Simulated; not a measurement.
Start of a relaxation of Pd-slab on hBN (a run towards one local minimum of the spacing) (the planes next to the gap being B/N below and Pd above; layers strained to one cell):

```yaml
crystal:
  lattice:
    - [7.52646, 0.00000, 0.00000]
    - [-3.76323, 6.51810, 0.00000]
    - [0.00000, 0.00000, 27.83800]
  atoms:
    - { symbol: B, position: [0.11111, 0.22222, 0.34126] }
    - { symbol: B, position: [0.11111, 0.55556, 0.34126] }
    - { symbol: B, position: [0.11111, 0.88889, 0.34126] }
    - { symbol: B, position: [0.44444, 0.22222, 0.34126] }
    - { symbol: B, position: [0.44444, 0.55556, 0.34126] }
    - { symbol: B, position: [0.44444, 0.88889, 0.34126] }
    - { symbol: B, position: [0.77778, 0.22222, 0.34126] }
    - { symbol: B, position: [0.77778, 0.55556, 0.34126] }
    - { symbol: B, position: [0.77778, 0.88889, 0.34126] }
    - { symbol: N, position: [0.22222, 0.11111, 0.34126] }
    - { symbol: N, position: [0.22222, 0.44444, 0.34126] }
    - { symbol: N, position: [0.22222, 0.77778, 0.34126] }
    - { symbol: N, position: [0.55556, 0.11111, 0.34126] }
    - { symbol: N, position: [0.55556, 0.44444, 0.34126] }
    - { symbol: N, position: [0.55556, 0.77778, 0.34126] }
    - { symbol: N, position: [0.88889, 0.11111, 0.34126] }
    - { symbol: N, position: [0.88889, 0.44444, 0.34126] }
    - { symbol: N, position: [0.88889, 0.77778, 0.34126] }
    - { symbol: Pd, position: [0.19048, 0.23810, 0.41670] }
    - { symbol: Pd, position: [0.33333, 0.66667, 0.41670] }
    - { symbol: Pd, position: [0.47619, 0.09524, 0.41670] }
    - { symbol: Pd, position: [0.61905, 0.52381, 0.41670] }
    - { symbol: Pd, position: [0.76191, 0.95238, 0.41670] }
    - { symbol: Pd, position: [0.90476, 0.38095, 0.41670] }
    - { symbol: Pd, position: [0.04762, 0.80952, 0.41670] }
    - { symbol: Pd, position: [0.38095, 0.47619, 0.49737] }
    - { symbol: Pd, position: [0.52381, 0.90476, 0.49737] }
    - { symbol: Pd, position: [0.66667, 0.33333, 0.49737] }
    - { symbol: Pd, position: [0.80952, 0.76190, 0.49737] }
    - { symbol: Pd, position: [0.95238, 0.19048, 0.49737] }
    - { symbol: Pd, position: [0.09524, 0.61905, 0.49737] }
    - { symbol: Pd, position: [0.23810, 0.04762, 0.49737] }
    - { symbol: Pd, position: [0.42857, 0.28572, 0.57805] }
    - { symbol: Pd, position: [0.57143, 0.71429, 0.57805] }
    - { symbol: Pd, position: [0.71429, 0.14286, 0.57805] }
    - { symbol: Pd, position: [0.85714, 0.57143, 0.57805] }
    - { symbol: Pd, position: [0.00000, 0.00000, 0.57805] }
    - { symbol: Pd, position: [0.14286, 0.42857, 0.57805] }
    - { symbol: Pd, position: [0.28571, 0.85714, 0.57805] }
    - { symbol: Pd, position: [0.19048, 0.23810, 0.65873] }
    - { symbol: Pd, position: [0.33333, 0.66667, 0.65873] }
    - { symbol: Pd, position: [0.47619, 0.09524, 0.65873] }
    - { symbol: Pd, position: [0.61905, 0.52381, 0.65873] }
    - { symbol: Pd, position: [0.76191, 0.95238, 0.65873] }
    - { symbol: Pd, position: [0.90476, 0.38095, 0.65873] }
    - { symbol: Pd, position: [0.04762, 0.80952, 0.65873] }
```

These are PBE+D3(BJ) (plane waves to 420 eV, PAW) values and carry that method's errors. Spin–orbit coupling is left out. Its k-point mesh 5×5×1, Fermi–Dirac width 0.05 eV. A dipole correction is on.

Held fixed: the whole cell; x and y of atoms 33, 34, 35, 36, 37, 38, 39, 40, 41, 42, 43, 44, 45, 46 are held; free forces relaxed under 0.02 eV/Å.

Q: What does it relax into, and how much energy is released?

A: The energy falls by 2.711 eV, and the end has space group P3, which the start had and the run cannot lower; the largest move of an atom within the cell is 0.452 Å (N12).

```yaml
crystal:
  lattice:
    - [7.52646, 0.00000, 0.00000]
    - [-3.76323, 6.51810, 0.00000]
    - [0.00000, 0.00000, 27.83800]
  atoms:
    - { symbol: B, position: [0.11113, 0.22229, 0.32655] }
    - { symbol: B, position: [0.11153, 0.55564, 0.32638] }
    - { symbol: B, position: [0.11116, 0.88887, 0.32655] }
    - { symbol: B, position: [0.44404, 0.22215, 0.32785] }
    - { symbol: B, position: [0.44436, 0.55589, 0.32638] }
    - { symbol: B, position: [0.44411, 0.88847, 0.32638] }
    - { symbol: B, position: [0.77785, 0.22190, 0.32785] }
    - { symbol: B, position: [0.77810, 0.55596, 0.32785] }
    - { symbol: B, position: [0.77771, 0.88884, 0.32655] }
    - { symbol: N, position: [0.22222, 0.11118, 0.32583] }
    - { symbol: N, position: [0.22239, 0.44451, 0.32503] }
    - { symbol: N, position: [0.22212, 0.77761, 0.32503] }
    - { symbol: N, position: [0.55526, 0.11096, 0.32734] }
    - { symbol: N, position: [0.55570, 0.44474, 0.32734] }
    - { symbol: N, position: [0.55549, 0.77788, 0.32503] }
    - { symbol: N, position: [0.88882, 0.11104, 0.32583] }
    - { symbol: N, position: [0.88904, 0.44430, 0.32734] }
    - { symbol: N, position: [0.88896, 0.77778, 0.32583] }
    - { symbol: Pd, position: [0.18955, 0.23759, 0.42972] }
    - { symbol: Pd, position: [0.33333, 0.66667, 0.43022] }
    - { symbol: Pd, position: [0.47593, 0.09513, 0.42897] }
    - { symbol: Pd, position: [0.61919, 0.52407, 0.42897] }
    - { symbol: Pd, position: [0.76241, 0.95196, 0.42972] }
    - { symbol: Pd, position: [0.90487, 0.38081, 0.42897] }
    - { symbol: Pd, position: [0.04804, 0.81045, 0.42972] }
    - { symbol: Pd, position: [0.38149, 0.47609, 0.50866] }
    - { symbol: Pd, position: [0.52391, 0.90540, 0.50866] }
    - { symbol: Pd, position: [0.66667, 0.33333, 0.50837] }
    - { symbol: Pd, position: [0.80816, 0.76110, 0.50850] }
    - { symbol: Pd, position: [0.95293, 0.19184, 0.50850] }
    - { symbol: Pd, position: [0.09460, 0.61851, 0.50866] }
    - { symbol: Pd, position: [0.23890, 0.04707, 0.50850] }
    - { symbol: Pd, position: [0.42857, 0.28571, 0.58583] }
    - { symbol: Pd, position: [0.57143, 0.71429, 0.58596] }
    - { symbol: Pd, position: [0.71429, 0.14286, 0.58583] }
    - { symbol: Pd, position: [0.85714, 0.57143, 0.58583] }
    - { symbol: Pd, position: [0.00000, 0.00000, 0.58567] }
    - { symbol: Pd, position: [0.14286, 0.42857, 0.58596] }
    - { symbol: Pd, position: [0.28571, 0.85714, 0.58596] }
    - { symbol: Pd, position: [0.19048, 0.23810, 0.66490] }
    - { symbol: Pd, position: [0.33333, 0.66667, 0.66497] }
    - { symbol: Pd, position: [0.47619, 0.09524, 0.66495] }
    - { symbol: Pd, position: [0.61905, 0.52381, 0.66495] }
    - { symbol: Pd, position: [0.76190, 0.95238, 0.66490] }
    - { symbol: Pd, position: [0.90476, 0.38095, 0.66495] }
    - { symbol: Pd, position: [0.04762, 0.80952, 0.66490] }
```
